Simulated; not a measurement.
# A computed series for ZrO2: response to strain

Start from ZrO2 (space group P4_2/nmc, No. 137; a = 3.6208 Å, c = 5.2843 Å). Axes: x, y, z lie along a, b, c of the conventional cell.

Strains are applied to the cell and any free atomic positions relax; under biaxial strain the out-of-plane vector relaxes too; under stress the whole cell relaxes.

Levels (PAW, earlier PAW set): PBE (420 eV, without spin-orbit coupling); PBEsol (420 eV, without spin-orbit coupling).

The base cell above is that of PBE; each level relaxes its own structures.

```csv
case,"shift of the gap caused by the change, PBE","shift of the gap caused by the change, PBEsol"
"biaxial strain −2.33 %, plane normal [001], relaxed out of plane",+0.20 eV,+0.15 eV
tensor shear ε_xz = −0.76 %,0.00 eV,0.00 eV
"uniaxial stress, 2 GPa tension along z",+0.05 eV,+0.05 eV
```

The two levels differ by at most about 0.05 eV. They put the cases in the same order.

Stability under load was not tested beyond the relaxation. This is not the structure that ZrO2 has at room temperature and ambient pressure.
